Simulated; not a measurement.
Consider a (001) superlattice of 4 unit cells of PbZrO3 and 4 of BaHfO3 (both in the cubic perovskite type), in-plane lattice that of KTaO3; the last plane of BaHfO3 is replaced by that of PbZrO3, so both interfaces are alike; the cell holds Pb4O24Zr5Ba4Hf3 (PbZrO3 held in this type, which need not be the stable form; untilted and non-polar, as the cell's symmetry holds it, where a distortion can lie lower; ending in P4/mmm, so no longer cubic). Offsets are the edge of BaHfO3 less that of PbZrO3.

Methods: PBE (plane waves to 420 eV, PAW); HSE06 (plane waves to 420 eV, PAW). Geometries and values that name no level are of the first. Scalar-relativistic, without spin–orbit coupling; with elements this heavy it can move edges by tenths of an eV. Its k-point mesh 6×6×1, Fermi–Dirac width 0.01 eV. HSE06 ran on meshes of its own (5×5×5); its edges and gaps are taken over the mesh and over extra points off it, mostly where PBE has its edges.

**Question.** Predict its period, gap and valence offset.

**Answer.** period: 34.49 Å
in-plane lattice vector: 4.025 Å
strain of bulk PbZrO3 held on this lattice, in plane and along the normal: -3.86 %, then +2.66 %
strain of bulk BaHfO3 held on this lattice, in plane and along the normal: -4.32 %, then +2.53 %
PBE gap of the superlattice over the mesh and listed points off it: 2.30 eV
valence offset, BaHfO3 less PbZrO3 (PBE): +0.11 eV
valence offset, BaHfO3 less PbZrO3 (HSE06 edges on the PBE line-up): -0.23 eV
